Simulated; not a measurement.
Starting geometry of a relaxation of a model of amorphous gallium oxide (Ga₂₄O₃₅), as a machine-learned potential (CHGNet) left it. It is a model cell: composition and starting density were chosen by hand, and all elements were melted together. Formal charges leave 2 electrons over.

```yaml
crystal:
  lattice:
    - [9.21649, 0.00000, 0.00000]
    - [0.00000, 9.21649, 0.00000]
    - [0.00000, 0.00000, 9.21649]
  atoms:
    - { symbol: Ga, position: [0.74159, 0.89897, 0.89342] }
    - { symbol: Ga, position: [0.87851, 0.32863, 0.19917] }
    - { symbol: Ga, position: [0.00998, 0.96554, 0.67450] }
    - { symbol: Ga, position: [0.99801, 0.04883, 0.03625] }
    - { symbol: Ga, position: [0.47607, 0.16703, 0.54768] }
    - { symbol: Ga, position: [0.33024, 0.05947, 0.13730] }
    - { symbol: Ga, position: [0.23849, 0.16011, 0.79767] }
    - { symbol: Ga, position: [0.17608, 0.76416, 0.95877] }
    - { symbol: Ga, position: [0.51952, 0.65680, 0.84950] }
    - { symbol: Ga, position: [0.87083, 0.66105, 0.04103] }
    - { symbol: Ga, position: [0.33411, 0.85357, 0.65987] }
    - { symbol: Ga, position: [0.30373, 0.48391, 0.62631] }
    - { symbol: Ga, position: [0.23203, 0.29344, 0.33395] }
    - { symbol: Ga, position: [0.66661, 0.04749, 0.23370] }
    - { symbol: Ga, position: [0.66773, 0.88229, 0.56217] }
    - { symbol: Ga, position: [0.71282, 0.58455, 0.35561] }
    - { symbol: Ga, position: [0.02954, 0.03637, 0.37783] }
    - { symbol: Ga, position: [0.68376, 0.41032, 0.67924] }
    - { symbol: Ga, position: [0.40991, 0.72632, 0.19370] }
    - { symbol: Ga, position: [0.15158, 0.68960, 0.43588] }
    - { symbol: Ga, position: [0.56318, 0.19794, 0.90342] }
    - { symbol: Ga, position: [0.53620, 0.38218, 0.15980] }
    - { symbol: Ga, position: [0.02969, 0.40153, 0.87923] }
    - { symbol: Ga, position: [0.96434, 0.36099, 0.53684] }
    - { symbol: O, position: [0.52974, 0.83289, 0.71982] }
    - { symbol: O, position: [0.90924, 0.86011, 0.00078] }
    - { symbol: O, position: [0.10811, 0.51535, 0.54648] }
    - { symbol: O, position: [0.21326, 0.09095, 0.31404] }
    - { symbol: O, position: [0.32466, 0.68575, 0.54724] }
    - { symbol: O, position: [0.60133, 0.22314, 0.70146] }
    - { symbol: O, position: [0.36136, 0.33061, 0.49315] }
    - { symbol: O, position: [0.76459, 0.43911, 0.49080] }
    - { symbol: O, position: [0.03122, 0.33973, 0.33445] }
    - { symbol: O, position: [0.48068, 0.92824, 0.19363] }
    - { symbol: O, position: [0.05282, 0.86485, 0.48830] }
    - { symbol: O, position: [0.88646, 0.39163, 0.73477] }
    - { symbol: O, position: [0.72209, 0.76845, 0.41531] }
    - { symbol: O, position: [0.05051, 0.09334, 0.83276] }
    - { symbol: O, position: [0.83408, 0.53484, 0.19347] }
    - { symbol: O, position: [0.68668, 0.25992, 0.23377] }
    - { symbol: O, position: [0.37166, 0.69515, 0.98591] }
    - { symbol: O, position: [0.89227, 0.05288, 0.22787] }
    - { symbol: O, position: [0.50831, 0.51696, 0.70554] }
    - { symbol: O, position: [0.17460, 0.94223, 0.06589] }
    - { symbol: O, position: [0.36653, 0.27444, 0.18302] }
    - { symbol: O, position: [0.22342, 0.68811, 0.25130] }
    - { symbol: O, position: [0.81064, 0.92003, 0.70389] }
    - { symbol: O, position: [0.21388, 0.36386, 0.78699] }
    - { symbol: O, position: [0.53231, 0.56624, 0.25235] }
    - { symbol: O, position: [0.32484, 0.05904, 0.63625] }
    - { symbol: O, position: [0.67737, 0.05814, 0.99851] }
    - { symbol: O, position: [0.98647, 0.14326, 0.54602] }
    - { symbol: O, position: [0.58227, 0.38493, 0.96722] }
    - { symbol: O, position: [0.60622, 0.04567, 0.44853] }
    - { symbol: O, position: [0.16231, 0.83024, 0.76558] }
    - { symbol: O, position: [0.37907, 0.11807, 0.93564] }
    - { symbol: O, position: [0.69510, 0.70241, 0.93620] }
    - { symbol: O, position: [0.04407, 0.59401, 0.95720] }
    - { symbol: O, position: [0.97629, 0.27137, 0.03268] }
```

These are PBE, scalar-relativistic without spin-orbit coupling (plane waves to 420 eV, PAW) values and carry that method's errors. Sampling: the zone centre alone; Fermi-Dirac width 0.02 eV; no spin polarisation. The cell may change its volume, not its shape.

Bonds are counted up to Ga-Ga 2.68 Å, Ga-O 2.32 Å, O-O 1.58 Å. Two cations that share two anions don't count as bonded, nor two that share one unless they lie closer than Ga-Ga 2.61 Å.

### Question
What does the relaxation do?

### Answer
The energy falls by 14 meV/atom in 12 steps, and the largest force component goes from 0.50 to 0.005 eV/Å. The calculation finished and met its thresholds. The volume changes by -2.3 %, to 764.7 Å³ (the energy change holds a step of up to some meV/atom where a fresh plane-wave basis is taken at the new cell). Stress components of up to 3.1 GPa stay. Mean coordination at one set of cut-offs (metal atoms count anions alone where O, N, F or Cl are present): Ga 4.25 to 4.29, O 2.91 to 2.94.

### Question
Which 12 atoms move most, and how (Å, apart from the cell's own change and a common shift)?

### Answer

```tsv
atom	dx	dy	dz
Ga9	-0.02	-0.72	0.49
O25	0.19	0.30	0.00
Ga1	-0.26	-0.13	-0.20
O37	0.00	0.22	-0.25
Ga11	0.16	0.00	0.15
Ga22	-0.08	-0.02	0.20
O57	-0.06	-0.17	-0.05
O26	-0.09	-0.03	-0.15
O29	0.13	0.10	-0.03
O45	-0.13	0.06	-0.08
O53	-0.10	0.06	0.11
Ga4	-0.14	-0.04	-0.07
```
